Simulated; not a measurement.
An input (PBEsol, no SOC):

Input:
```yaml
crystal:
  lattice:
    - [0, 3.2206953361, 3.2206953361]
    - [3.2206953361, 0, 3.2206953361]
    - [3.2206953361, 3.2206953361, 0]
  atoms:
    - { symbol: La, position: [0, 0, 0] }
    - { symbol: Sb, position: [0.5, 0.5, 0.5] }
basis: { ecutwfc: 420, ecutrho_ratio: 4, xc_grid: 2, fft_grid_basis: typed }
kpoints: { mp_grid: { grid: [13, 13, 13] } }
hamiltonian:
  xc: pbesol
  dispersion: none
  pseudopotentials: { kind: paw }
scf: { occupations: { method: fermi_dirac, width: 0.05 } }
relax: { f_tol: 0.01, max_steps: 60, cell: { stress_tol: 0.02, p_target: 0.7 } }
output: { forces: true, stress: true }
checkpoint: { write: state.ck, write_every: 1000 }
```

Q: Which symmetry and how many k-points will the program report, and about how many plane waves at Γ?

A: Space group Fm-3m (ITA 225) with 48 operations, k-points 84 of 2197, and 1291 plane waves at Γ.

Load acts through the strain it causes; cell and atoms are relaxed under it. Stability against distortions was not tested. The final runs are not spin-polarised. The cell was made from LaSb in the rock salt structure (space group Fm-3m, No. 225) by this change: pressure 0.7 GPa.
